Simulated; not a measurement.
Starting structure for H2O on monolayer 1H WS2, one in a 3x3 cell, started at the site 'bridge S-S (span 3.2 Å)'.

Host crystal: monolayer 1H WS2, with a band gap (PBE, scalar-relativistic without spin-orbit coupling).

```yaml
crystal:
  lattice:
    - [9.56220, 0.00000, 0.00000]
    - [-4.78110, 8.28111, 0.00000]
    - [0.00000, 0.00000, 22.50000]
  atoms:
    - { symbol: W, position: [0.11111, 0.22222, 0.50000] }
    - { symbol: W, position: [0.11111, 0.55556, 0.50000] }
    - { symbol: W, position: [0.11111, 0.88889, 0.50000] }
    - { symbol: W, position: [0.44444, 0.22222, 0.50000] }
    - { symbol: W, position: [0.44444, 0.55556, 0.50000] }
    - { symbol: W, position: [0.44444, 0.88889, 0.50000] }
    - { symbol: W, position: [0.77778, 0.22222, 0.50000] }
    - { symbol: W, position: [0.77778, 0.55556, 0.50000] }
    - { symbol: W, position: [0.77778, 0.88889, 0.50000] }
    - { symbol: S, position: [0.22222, 0.11111, 0.56983] }
    - { symbol: S, position: [0.22222, 0.44444, 0.56983] }
    - { symbol: S, position: [0.22222, 0.77778, 0.56983] }
    - { symbol: S, position: [0.55556, 0.11111, 0.56983] }
    - { symbol: S, position: [0.55556, 0.44444, 0.56983] }
    - { symbol: S, position: [0.55556, 0.77778, 0.56983] }
    - { symbol: S, position: [0.88889, 0.11111, 0.56983] }
    - { symbol: S, position: [0.88889, 0.44444, 0.56983] }
    - { symbol: S, position: [0.88889, 0.77778, 0.56983] }
    - { symbol: S, position: [0.22222, 0.11111, 0.43017] }
    - { symbol: S, position: [0.22222, 0.44444, 0.43017] }
    - { symbol: S, position: [0.22222, 0.77778, 0.43017] }
    - { symbol: S, position: [0.55556, 0.11111, 0.43017] }
    - { symbol: S, position: [0.55556, 0.44444, 0.43017] }
    - { symbol: S, position: [0.55556, 0.77778, 0.43017] }
    - { symbol: S, position: [0.88889, 0.11111, 0.43017] }
    - { symbol: S, position: [0.88889, 0.44444, 0.43017] }
    - { symbol: S, position: [0.88889, 0.77778, 0.43017] }
    - { symbol: O, position: [0.05556, 0.27778, 0.63294] }
    - { symbol: H, position: [0.16479, 0.37076, 0.63961] }
    - { symbol: H, position: [0.07181, 0.18479, 0.63961] }
```

Calculation: PBE with D3(BJ) dispersion (plane waves to 420 eV, PAW).

Model: 30-atom slab, 2x2x1 mesh, Fermi-Dirac 0.01 eV, dipole correction, 1 atoms held, the rest relaxed; no symmetry held; no spin, no spin-orbit, no U. Held atoms (counted from 1): 5.

Which atoms move most when this structure relaxes, how far, and what energy is gained?

the energy falls by 2.92 eV. At the end no host atom lies within bonding distance. In D3-corrected PBE it is, or lies within 0.03 eV of, the lowest of the starts that converged. Moves over a fifth of the largest (Å, atoms counted from 1):

| atom | Δx | Δy | Δz |
|---|---|---|---|
| O28 | 0.76 | -0.38 | 1.54 |
| H30 | 0.99 | -0.09 | 1.19 |
| H29 | 0.24 | -0.34 | 0.85 |

Path of the relaxation:

```json
[
 {"step": "1", "E − E_final (eV)": "2.924", "largest force component (eV/Å)": "5.501"},
 {"step": "3", "E − E_final (eV)": "0.943", "largest force component (eV/Å)": "1.649"},
 {"step": "6", "E − E_final (eV)": "0.183", "largest force component (eV/Å)": "0.418"},
 {"step": "8", "E − E_final (eV)": "0.031", "largest force component (eV/Å)": "0.129"},
 {"step": "10", "E − E_final (eV)": "0.010", "largest force component (eV/Å)": "0.233"},
 {"step": "12", "E − E_final (eV)": "0.003", "largest force component (eV/Å)": "0.013"},
 {"step": "16", "E − E_final (eV)": "0.000", "largest force component (eV/Å)": "0.117"},
 {"step": "18", "E − E_final (eV)": "0.000", "largest force component (eV/Å)": "0.030"}
]
```
